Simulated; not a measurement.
One structure in several materials: (110) film, 1 layers, bare. Model cells with vacuum, each cut from its own PBE crystal and relaxed in the symmetry of the start; in-plane lattice held, smallest surface cell. Spin was allowed only where a name says so.

Candidates: W (bcc), spin-polarised, net moment 0.0 μB; Ba (bcc); Mo (bcc), spin-polarised, net moment 0.0 μB; Nb (bcc), spin-polarised, net moment 0.0 μB. Spin-orbit coupling is left out.

Q: Rank these by work function (lowest first), as PBE gives it.

A: Ba (bcc) (2.2 eV), Nb (bcc), spin-polarised, net moment 0.0 μB (4.6 eV), Mo (bcc), spin-polarised, net moment 0.0 μB (5.1 eV), W (bcc), spin-polarised, net moment 0.0 μB (5.3 eV)
